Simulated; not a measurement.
## Smallest direct gap on the k points sampled of In2O3 (model structure, started from the Al2S3 type, C2/c, No. 15, 10 atoms in the cell) at several levels of theory

No measured value is used here.

```json
[
 {"level (code)": "LDA", "value (eV)": "1.22", "cell (Å³/atom)": "17.54"},
 {"level (code)": "PBEsol", "value (eV)": "1.29", "cell (Å³/atom)": "17.54"},
 {"level (code)": "r²SCAN", "value (eV)": "1.76", "cell (Å³/atom)": "17.64"},
 {"level (code)": "r²SCAN+rVV10", "value (eV)": "1.52", "cell (Å³/atom)": "12.81"},
 {"level (code)": "HSE06", "value (eV)": "…", "cell (Å³/atom)": "17.54"}
]
```

**Question.** Complete the blanks.

**Answer.** 
- HSE06, value (eV): 2.68

At four of the levels the smallest gap on the mesh is indirect and lower: LDA 1.16, PBEsol 1.24, r²SCAN 1.74, r²SCAN+rVV10 1.50 eV. Computed values are for a static lattice. Levels without +SOC have no spin–orbit coupling; where heavier elements are present it shifts gaps, mostly down, and can invert bands.  Values are at the level's own relaxed cell; LDA at the PBEsol cell; HSE06 at the PBEsol cell. The r²SCAN+rVV10 relaxation ended in a different, much denser structure (12.81 against 17.64 Å³/atom for r²SCAN), so its gap doesn't show the effect of the functional alone. Cutoffs and k meshes differ between the levels. The program's density-functional and Hartree–Fock values are scalar-relativistic unless marked +SOC, with PAW data made under PBE.

A model structure was made by putting elements into a prototype or built by hand; it is no filed structure, need not be a known phase, and can be a saddle point held by its symmetry.
